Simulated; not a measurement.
## How far PBE and r2SCAN part for AlAs, pressure −1 GPa

Take AlAs in the zinc blende structure (space group F-43m, No. 216; a = 5.728 Å) as the base.

(Cell as relaxed with PBE.)

Levels (PAW): PBE (420 eV, spin-orbit coupling left out); r2SCAN (500 eV, no spin-orbit coupling).

Each level relaxes its own structure.

```csv
base,PBE,r2SCAN
volume per atom,23.50 Å³,22.88 Å³
lattice parameter a,10.825 bohr,10.730 bohr
band gap,1.50 eV,1.82 eV
```

It is then changed as follows: hydrostatic tension (pressure −1 GPa).

| quantity | PBE | r2SCAN |
|---|---|---|
| valley order (the lowest conduction-band minima on the path, energy above the VBM, named in the base's zone) | X along ⟨100⟩ 1.53 eV; Γ 1.66 eV; L along ⟨111⟩ 1.96 eV | … |
| lattice parameter a | 10.880 bohr | … |
| electron mass | 0.92 mₑ along k, 0.25 mₑ across (at X) | … |

Question: What does r2SCAN give?

Answer: 
- valley order (the lowest conduction-band minima on the path, energy above the VBM, named in the base's zone), r2SCAN: X along ⟨100⟩ 1.83 eV; Γ 2.52 eV; L along ⟨111⟩ 2.57 eV
- lattice parameter a, r2SCAN: 10.778 bohr
- electron mass, r2SCAN: 0.84 mₑ along k, 0.24 mₑ across (at X)

Both order the valleys alike; PBE's lattice parameter a lies 0.102 bohr above r2SCAN's (0.9 %). Neither level is exact; r2SCAN is the comparison here, not a measurement.

Load acts through the strain it causes; cell and atoms are relaxed under it. Effective masses come from finite differences of ±0.01 Å⁻¹. Along k means along the line from Γ to the band edge. No phonon test of stability was made.
